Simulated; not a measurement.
**Carrier properties of GaP under load (space group I-4m2)**

```yaml
crystal:
  lattice:
    - [0.00000, 2.69319, 2.74237]
    - [2.69319, 0.00000, 2.74237]
    - [2.69319, 2.69319, 0.00000]
  atoms:
    - { symbol: Ga, position: [0.00000, 0.00000, 0.00000] }
    - { symbol: P, position: [0.25000, 0.25000, 0.25000] }
```

Computed with PBE with spin-orbit coupling, rigid bands (plane waves, PAW). Condition of this run: biaxial stress in (001) of 1.4 GPa (compression positive) (the target of the relaxation). Cell: cell and atoms relaxed with PBEsol, then loaded as said.

```yaml
band_gap: 1.45 eV
electron conductivity mass (300 K, dilute): 0.42 (x), 0.42 (y), 0.25 (z) mₑ
hole conductivity mass (300 K, dilute): 0.40 (x), 0.40 (y), 0.50 (z) mₑ
effective density of states N_c (300 K): 2.6e19 cm⁻³
effective density of states N_v (300 K): 1.2e19 cm⁻³
density_of_states_mass_electrons: 1.03 mₑ
density_of_states_mass_holes: 0.60 mₑ
Seebeck coefficient, n-type 1e19 cm⁻³, 300 K: -296 μV/K
Seebeck coefficient, p-type 1e19 cm⁻³, 300 K: 291 μV/K
best p-type power factor at 300 K for τ = 10 fs (best axis; densities from 1e16 to 1e21 cm⁻³ tried, whether or not they can be reached): 14.1 μW/(cm·K²) at 3e20 cm⁻³
```

Rigid bands; masses and Seebeck coefficients take one relaxation time τ for all states and one kind of carrier; polarons and phonon drag are left out. Geometry: cell and atoms relaxed with PBEsol.
